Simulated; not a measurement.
## How the band gap on the k points sampled of MgS (model structure, started from the GeS type, Fm-3m, No. 225, 8 atoms in the cell) moves with the method

No measured value is used here.

```
level (code)           value (eV)  cell (Å³/atom)
---------------------  ----------  --------------
LDA                    ?           16.87
PBE                 2.76           17.88
PBEsol              2.73           17.39
PBE-D3(BJ)             ?           17.12
r²SCAN              3.46           17.61
r²SCAN+rVV10        3.45           17.47
```

**Question.** Some entries are withheld; supply them.

**Answer.** 
- LDA, value (eV): 2.65
- PBE-D3(BJ), value (eV): 2.85

Computed values are for a static lattice.  Each level is taken at its own relaxed cell. Cutoffs differ between the levels. The program's density-functional and Hartree–Fock values are scalar-relativistic unless marked +SOC, with PAW data made under PBE.

A model structure was made by putting elements into a prototype or built by hand; here it relaxed to rock salt (under PBEsol only nearly so, with small leftover displacements). The gap of rock-salt MgS is indirect, from Γ to X; in this 8-atom cell an X point folds onto Γ, so the same gap can look direct.
